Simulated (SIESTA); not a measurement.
A self-consistent single point of fcc Pd with every second close-packed plane missing (1 atom in the cell) with SIESTA.

Method of the run: GGA PBE, numerical atomic orbitals TZP, PseudoDojo PBE standard norm-conserving potentials (rewritten from UPF to PSML) in SIESTA.

The change in words: 2 x 1 x 1 supercell, one Pd atom taken out (repeated periodically, this empties every second close-packed plane), nothing relaxed; kgrid.MonkhorstPack: 7 7 7 → 4 7 7. Reference geometry:
```
Pd
1.0
    0.00000     1.95084     1.95084
    1.95084     0.00000     1.95084
    1.95084     1.95084     0.00000
Pd
1
Direct
  0.00000   0.00000   0.00000
```

Reference input (self-consistent single point, DFT, GGA PBE, numerical atomic orbitals TZP, PseudoDojo PBE standard norm-conserving potentials (rewritten from UPF to PSML)): XC.functional = GGA; XC.authors = PBE; potentials = PseudoDojo PBE standard; PAO.BasisSize = TZP; PAO.EnergyShift = 0.01 Ry; MeshCutoff = 400 Ry; kgrid.MonkhorstPack = 7 7 7; OccupationFunction = FD; ElectronicTemperature = 100 meV; MaxSCFIterations = 150; SCF.Mixer.Method = Pulay; SCF.Mixer.Weight = 0.2. This run's input differs from it in these lines:

```diff
@@ -11,3 +11,3 @@
 %block LatticeVectors
-     0.000000000    1.950835000    1.950835000
+     0.000000000    3.901670000    3.901670000
      1.950835000    0.000000000    1.950835000
@@ -17,3 +17,3 @@
 %block AtomicCoordinatesAndAtomicSpecies
-     0.000000000    0.000000000    0.000000000  1
+     0.000000000    3.686543864    3.686543864  1
 %endblock AtomicCoordinatesAndAtomicSpecies
@@ -26,3 +26,3 @@
 %block kgrid.MonkhorstPack
-    7   0   0  0.0
+    4   0   0  0.0
     0   7   0  0.0
```

Output, abridged:

```
        iscf     Eharris(eV)        E_KS(eV)     FreeEng(eV)     dDmax    Ef(eV) dHmax(eV)
   scf:    1    -3683.556174    -3684.338753    -3684.434822  0.826329 -5.418983  2.414562
   scf:    2    -3684.592220    -3684.492736    -3684.585354  0.082508 -5.719319  0.690570
   scf:    3    -3684.524535    -3684.512898    -3684.604689  0.026598 -5.825187  0.084427
   scf:    4    -3684.516526    -3684.515265    -3684.607388  0.008060 -5.814788  0.016437
   scf:    5    -3684.515253    -3684.515301    -3684.607421  0.004352 -5.806007  0.047240
   scf:    6    -3684.515424    -3684.515402    -3684.607475  0.001992 -5.815609  0.016912
   scf:    7    -3684.515330    -3684.515368    -3684.607485  0.001515 -5.816242  0.005284
   scf:    8    -3684.515409    -3684.515390    -3684.607491  0.000330 -5.815877  0.000491
   scf:    9    -3684.515394    -3684.515392    -3684.607491  0.000036 -5.815922  0.000035
   scf:   10    -3684.515392    -3684.515392    -3684.607491  0.000004 -5.815929  0.000035
SCF Convergence by DM+H criterion
max |DM_out - DM_in|         :     0.0000035710
max |H_out - H_in|      (eV) :     0.0000352240
SCF cycle converged after 10 iterations

Using DM_out to compute the final energy and forces

siesta: E_KS(eV) =            -3684.5154

siesta: E_KS - E_eggbox =     -3684.5154

siesta: Atomic forces (eV/Ang):
     1    0.000000   -0.000000   -0.000000
   Tot    0.000000   -0.000000   -0.000000
   Max    0.000000
   Res    0.000000    sqrt( Sum f_i^2 / 3N )
   Max    0.000000    constrained

Stress tensor Voigt[x,y,z,yz,xz,xy] (kbar):       76.23       77.02       77.02      -16.52       16.67       16.67
(Free)E + p*V (eV/cell)    -3686.0302
Target enthalpy (eV/cell)    -3684.6075

siesta: Program's energy decomposition (eV):
siesta: FreeEng =     -3684.607491

siesta: Stress tensor (static) (eV/Ang**3):
siesta:     0.047579    0.010406    0.010406
siesta:     0.010406    0.048070   -0.010313
siesta:     0.010406   -0.010313    0.048070

siesta: Cell volume =         29.697617 Ang**3

siesta: Pressure (static):
siesta:                Solid            Molecule  Units
siesta:          -0.00052177         -0.00052177  Ry/Bohr**3
siesta:          -0.04790634         -0.04790634  eV/Ang**3
siesta:         -76.75442287        -76.75442287  kBar
```

The run converged in 10 iterations. Against the reference run the free energy rises by 1.35 eV/atom. This belongs to the crystal with whole planes missing and is not the formation energy of an isolated vacancy, which needs a much larger supercell.

The starting cell has typed, rounded lattice constants, without a prior relaxation at this level. Its lattice was rescaled by up to half a per cent. Spin polarisation is off. Values carry the incompleteness of an atom-centred basis.
